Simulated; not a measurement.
Start of a relaxation of (Bi,Sb)2O2Se alloy cell BiO2SbSe (Bi2O2Se type start), prepared with a machine-learned potential:

```yaml
crystal:
  lattice:
    - [1.92438, -1.92438, -6.30545]
    - [0.04601, -7.65151, 0.00000]
    - [-7.65151, 0.04601, 0.00000]
  atoms:
    - { symbol: Bi, position: [0.26394, 0.68401, 0.31599] }
    - { symbol: Sb, position: [0.32738, 0.66815, 0.83184] }
    - { symbol: Sb, position: [0.32738, 0.16815, 0.33184] }
    - { symbol: Bi, position: [0.26394, 0.18401, 0.81599] }
    - { symbol: Sb, position: [0.67262, 0.83185, 0.16815] }
    - { symbol: Bi, position: [0.73606, 0.81599, 0.68401] }
    - { symbol: Bi, position: [0.73606, 0.31599, 0.18401] }
    - { symbol: Sb, position: [0.67262, 0.33185, 0.66815] }
    - { symbol: Se, position: [0.98550, 0.50363, 0.49637] }
    - { symbol: Se, position: [0.01450, 0.49637, 0.00362] }
    - { symbol: Se, position: [0.01450, 0.99637, 0.50362] }
    - { symbol: Se, position: [0.98550, 0.00363, 0.99637] }
    - { symbol: O, position: [0.50000, 0.62870, 0.12130] }
    - { symbol: O, position: [0.50000, 0.62130, 0.62870] }
    - { symbol: O, position: [0.50000, 0.12130, 0.12870] }
    - { symbol: O, position: [0.50000, 0.12870, 0.62130] }
    - { symbol: O, position: [0.50000, 0.37130, 0.37870] }
    - { symbol: O, position: [0.50000, 0.37870, 0.87130] }
    - { symbol: O, position: [0.50000, 0.87870, 0.37130] }
    - { symbol: O, position: [0.50000, 0.87130, 0.87870] }
```

Calculation: PBE (plane waves to 420 eV, PAW). Spin–orbit coupling is left out. Its k-point mesh 4×3×3, Fermi–Dirac width 0.01 eV.

Held fixed: nothing of the cell; free forces relaxed under 0.03 eV/Å.

### Question
What does it relax into, and how much energy is released?

### Answer
The energy falls by 0.189 eV, and the end has space group Cmcm, which the start had and the run cannot lower.

```yaml
crystal:
  lattice:
    - [1.93994, -1.93994, -6.16979]
    - [0.02724, -7.73369, 0.00035]
    - [-7.73369, 0.02724, -0.00035]
  atoms:
    - { symbol: Bi, position: [0.25085, 0.68724, 0.31276] }
    - { symbol: Sb, position: [0.33220, 0.66694, 0.83306] }
    - { symbol: Sb, position: [0.33220, 0.16694, 0.33306] }
    - { symbol: Bi, position: [0.25085, 0.18724, 0.81276] }
    - { symbol: Sb, position: [0.66780, 0.83306, 0.16694] }
    - { symbol: Bi, position: [0.74915, 0.81276, 0.68724] }
    - { symbol: Bi, position: [0.74915, 0.31276, 0.18724] }
    - { symbol: Sb, position: [0.66780, 0.33306, 0.66694] }
    - { symbol: Se, position: [0.99312, 0.50172, 0.49828] }
    - { symbol: Se, position: [0.00688, 0.49828, 0.00172] }
    - { symbol: Se, position: [0.00688, 0.99828, 0.50172] }
    - { symbol: Se, position: [0.99312, 0.00172, 0.99828] }
    - { symbol: O, position: [0.50001, 0.63105, 0.11894] }
    - { symbol: O, position: [0.49999, 0.61894, 0.63105] }
    - { symbol: O, position: [0.49999, 0.11894, 0.13105] }
    - { symbol: O, position: [0.50001, 0.13105, 0.61894] }
    - { symbol: O, position: [0.49999, 0.36895, 0.38106] }
    - { symbol: O, position: [0.50001, 0.38106, 0.86895] }
    - { symbol: O, position: [0.50001, 0.88106, 0.36895] }
    - { symbol: O, position: [0.49999, 0.86895, 0.88106] }
```
